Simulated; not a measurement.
A thermal frame of WSe2 (2H layers), cell W32Se64, started from the crystal [in the run: it stayed crystalline; mean temperature 298 K (target 300 K); density 9.34 g/cm³], from MD with PBE + D3(BJ), large-core Se at 300 K. Computed with PBE + D3(BJ), large-core Se (plane waves, PAW).

```yaml
plane_wave_cutoff: 420 eV
k-points: Γ only
Fermi-Dirac width: 0.026 eV
spin: not polarised; no spin-orbit coupling
```

A check of the k-sampling: on the last frame of the same run a denser mesh moved the PBE + D3(BJ), large-core Se forces by 0.024 eV/Å rms, the static pressure by -0.45 GPa and the free energy by -23 meV/atom.

```
CELL_PARAMETERS angstrom
     13.11459     0.00000     0.00000
      0.00000    11.43405     0.00000
      0.00000     0.00000    12.96144
ATOMIC_POSITIONS crystal
  Se 0.12072 0.07926 0.37206
  Se 0.00584 0.16469 0.89014
  Se 0.00618 0.15743 0.62542
  Se 0.11713 0.08505 0.11849
  Se 0.00142 0.33967 0.38183
  Se 0.13066 0.41585 0.88149
  Se 0.11605 0.41049 0.62237
  Se 0.99586 0.33459 0.12368
  W  0.13248 0.08619 0.75545
  W  0.99767 0.17262 0.24796
  W  0.99425 0.33497 0.75652
  W  0.12722 0.42095 0.25066
  Se 0.12298 0.58482 0.37796
  Se 0.00025 0.66654 0.88140
  Se 0.99337 0.65985 0.62119
  Se 0.12419 0.57931 0.11444
  Se 0.00261 0.83651 0.37575
  Se 0.12645 0.91597 0.88056
  Se 0.13024 0.92153 0.62629
  Se 0.99891 0.83302 0.11005
  W  0.12151 0.58654 0.74559
  W  0.99649 0.67008 0.24223
  W  0.00146 0.83017 0.74731
  W  0.11860 0.90938 0.24470
  Se 0.36803 0.08690 0.36937
  Se 0.25922 0.17026 0.88055
  Se 0.25369 0.16169 0.62164
  Se 0.36850 0.08781 0.12044
  Se 0.24534 0.33868 0.38235
  Se 0.36863 0.41498 0.88123
  Se 0.37085 0.40484 0.61475
  Se 0.24543 0.34553 0.12691
  W  0.38175 0.07775 0.74945
  W  0.24390 0.17780 0.24990
  W  0.25131 0.32720 0.75054
  W  0.37437 0.41773 0.25404
  Se 0.37107 0.58770 0.38277
  Se 0.24959 0.66199 0.87396
  Se 0.24368 0.66938 0.61827
  Se 0.37623 0.57373 0.12380
  Se 0.25435 0.83592 0.37848
  Se 0.37977 0.91112 0.88167
  Se 0.37542 0.91895 0.62360
  Se 0.25228 0.82655 0.11386
  W  0.36813 0.57312 0.74369
  W  0.25181 0.66064 0.24676
  W  0.25576 0.83035 0.75486
  W  0.37955 0.92176 0.24077
  Se 0.62275 0.08897 0.37448
  Se 0.51138 0.15961 0.87160
  Se 0.50072 0.17003 0.61027
  Se 0.62078 0.08509 0.11963
  Se 0.50283 0.33416 0.38403
  Se 0.62320 0.40806 0.87884
  Se 0.62844 0.41120 0.61606
  Se 0.49911 0.34077 0.12357
  W  0.62708 0.07430 0.73995
  W  0.49632 0.17007 0.24619
  W  0.49757 0.32771 0.74816
  W  0.62776 0.42589 0.25402
  Se 0.62547 0.59401 0.38067
  Se 0.49278 0.65538 0.87310
  Se 0.50273 0.65272 0.61767
  Se 0.62355 0.58699 0.12136
  Se 0.49916 0.84655 0.37485
  Se 0.63392 0.90855 0.87944
  Se 0.62501 0.89937 0.61333
  Se 0.49971 0.83792 0.11496
  W  0.62484 0.57912 0.74482
  W  0.50199 0.67264 0.24729
  W  0.50135 0.82217 0.74421
  W  0.62680 0.92469 0.24695
  Se 0.87301 0.08528 0.37896
  Se 0.75293 0.15392 0.88125
  Se 0.75675 0.15732 0.62219
  Se 0.86736 0.08924 0.11965
  Se 0.74998 0.34225 0.38595
  Se 0.86849 0.41581 0.88279
  Se 0.86559 0.40402 0.61940
  Se 0.74352 0.33831 0.11526
  W  0.88409 0.07583 0.75490
  W  0.74252 0.17431 0.24905
  W  0.74775 0.31649 0.75349
  W  0.87018 0.41942 0.25505
  Se 0.86731 0.58605 0.37821
  Se 0.74356 0.66094 0.88075
  Se 0.74996 0.66216 0.62037
  Se 0.87494 0.58573 0.12023
  Se 0.74737 0.83641 0.38261
  Se 0.87779 0.90912 0.87494
  Se 0.87906 0.91198 0.62205
  Se 0.74956 0.83598 0.11457
  W  0.87553 0.58193 0.75455
  W  0.74643 0.66907 0.24832
  W  0.75805 0.82599 0.74881
  W  0.87397 0.91481 0.24928
```

Give the forces on all atoms (eV/Å), the Kohn-Sham gap at the supercell's Γ point.


| atom | Fx Fy Fz |
|---|---|
| Se1 | 0.079 0.205 0.423 |
| Se2 | -0.195 0.321 -0.868 |
| Se3 | -0.166 1.167 0.114 |
| Se4 | 0.622 -0.093 0.189 |
| Se5 | -0.278 -0.401 -0.232 |
| Se6 | -0.909 0.318 -0.577 |
| Se7 | 0.583 0.268 0.270 |
| Se8 | 0.114 0.759 -0.349 |
| W9 | -0.591 -0.485 0.330 |
| W10 | -0.822 -0.747 0.715 |
| W11 | 0.761 -1.554 -0.411 |
| W12 | -1.974 0.278 0.508 |
| Se13 | -0.203 0.598 -0.237 |
| Se14 | 0.152 -0.026 -0.080 |
| Se15 | 0.320 0.579 -0.735 |
| Se16 | -0.057 0.528 0.415 |
| Se17 | -0.769 -0.814 0.516 |
| Se18 | 0.194 -0.186 -0.010 |
| Se19 | 0.050 -0.524 -0.237 |
| Se20 | -0.472 0.121 0.487 |
| W21 | 0.153 -1.400 1.042 |
| W22 | 0.811 -0.090 1.555 |
| W23 | 0.557 -0.505 0.681 |
| W24 | 1.891 1.088 -0.630 |
| Se25 | 0.358 -0.037 1.024 |
| Se26 | 0.080 -0.868 0.521 |
| Se27 | 0.022 0.049 -0.161 |
| Se28 | -0.074 0.719 -0.933 |
| Se29 | 0.437 -0.221 0.471 |
| Se30 | 0.889 -0.291 -0.446 |
| Se31 | 0.095 0.483 0.269 |
| Se32 | 0.983 -1.018 -1.745 |
| W33 | -0.255 0.960 0.273 |
| W34 | -0.125 -1.237 -0.728 |
| W35 | -0.521 0.709 -0.827 |
| W36 | 0.184 -0.042 1.074 |
| Se37 | 0.819 -0.089 -0.439 |
| Se38 | -0.108 -0.153 0.797 |
| Se39 | 0.546 -0.094 -0.265 |
| Se40 | 0.330 1.069 -0.768 |
| Se41 | -0.280 -0.232 -1.335 |
| Se42 | 0.545 0.101 -0.162 |
| Se43 | 0.264 -1.110 -0.894 |
| Se44 | -0.194 0.297 0.691 |
| W45 | 0.696 0.245 -0.229 |
| W46 | -0.769 1.260 0.427 |
| W47 | -0.923 0.515 -1.065 |
| W48 | -1.854 -0.694 1.066 |
| Se49 | -0.323 -0.068 0.863 |
| Se50 | -0.640 0.073 0.716 |
| Se51 | 0.166 -0.921 0.836 |
| Se52 | 0.128 0.638 -0.735 |
| Se53 | -0.228 0.134 -0.686 |
| Se54 | -0.154 0.389 -0.349 |
| Se55 | -0.321 -0.384 0.875 |
| Se56 | 0.264 -0.198 -0.116 |
| W57 | 0.350 -0.525 0.823 |
| W58 | 0.320 0.380 0.565 |
| W59 | 0.183 0.557 -0.409 |
| W60 | -0.731 -0.730 -0.298 |
| Se61 | -0.508 -0.235 0.220 |
| Se62 | 0.485 0.186 0.022 |
| Se63 | -1.090 0.538 -0.589 |
| Se64 | 0.045 -0.099 -0.679 |
| Se65 | 0.225 -0.669 0.070 |
| Se66 | -0.912 0.064 -1.164 |
| Se67 | 0.511 0.762 0.497 |
| Se68 | 0.733 -0.258 -0.154 |
| W69 | 0.143 -1.169 1.353 |
| W70 | -1.029 -0.102 0.983 |
| W71 | 0.040 0.682 1.238 |
| W72 | -0.166 -1.221 0.025 |
| Se73 | -0.201 0.176 -0.555 |
| Se74 | -0.302 -0.312 -0.197 |
| Se75 | 0.241 -0.320 -0.518 |
| Se76 | 0.402 -0.303 0.489 |
| Se77 | -0.350 -0.816 -0.311 |
| Se78 | 0.038 -0.286 0.098 |
| Se79 | 0.741 0.731 1.014 |
| Se80 | 0.457 0.155 0.979 |
| W81 | -0.867 0.532 -0.467 |
| W82 | 1.014 0.319 0.066 |
| W83 | 0.228 1.836 -0.540 |
| W84 | 0.485 -0.120 -1.510 |
| Se85 | 0.985 0.498 0.122 |
| Se86 | 0.495 0.120 -0.114 |
| Se87 | 0.627 -0.257 -0.238 |
| Se88 | -0.784 -0.589 -0.366 |
| Se89 | 0.256 0.084 -0.846 |
| Se90 | 0.390 -0.021 1.435 |
| Se91 | 0.064 0.394 -0.860 |
| Se92 | 0.027 -0.050 0.665 |
| W93 | -1.041 -1.009 -0.719 |
| W94 | 0.482 1.054 -0.141 |
| W95 | -1.866 0.101 -0.236 |
| W96 | -0.012 0.535 -0.654 |
- Kohn-Sham gap at the supercell's Γ point = 0.97 eV
